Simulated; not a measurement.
# What electrons 7.0×10^21 cm⁻³ does to InP

The parent structure is InP in the wurtzite structure (space group P6_3mc, No. 186; a = 4.2070 Å, c = 6.9033 Å; a model cell, its experimental status unchecked).

Now apply this change: 0.741 electrons added to each cell, a density of 7.0×10^21 cm⁻³, with a uniform compensating background at fixed cell and a 300 K Fermi–Dirac width.

Computed with Kohn–Sham DFT with the PBE functional, run with PAW and 420 eV plane waves, without spin-orbit coupling, earlier PAW set. Γ-centred 16×16×9 mesh, Fermi–Dirac width 0.0259 eV.

| quantity | base | changed | shift |
|---|---|---|---|
| gap between the host's bands | 0.50 eV | 0.43 eV | -0.07 eV |
| gap character | direct at Γ | direct at Γ | – |
| Fermi level relative to the doped band's edge (positive inside the band; to 0.05 eV) | – | +1.50 eV | – |

Final structure:

```
InP
1.0
    4.20697     0.00000     0.00000
   -2.10349     3.64334     0.00000
    0.00000     0.00000     6.90326
In P
2 2
Direct
  0.33333   0.66667   0.00027
  0.66667   0.33333   0.50027
  0.33333   0.66667   0.37453
  0.66667   0.33333   0.87453
```
Cell charge -0.740666.

Cost of the whole job for the changed cell (relaxation, final SCF and bands): around 90 core-seconds (rough).

Charged cell with a jellium background: band edges are those of the host's band count, energies are not comparable with the neutral cell, and many-body gap narrowing is missing. Whether these cells are dynamically stable was not tested. This is not the structure that InP has at room temperature and ambient pressure.
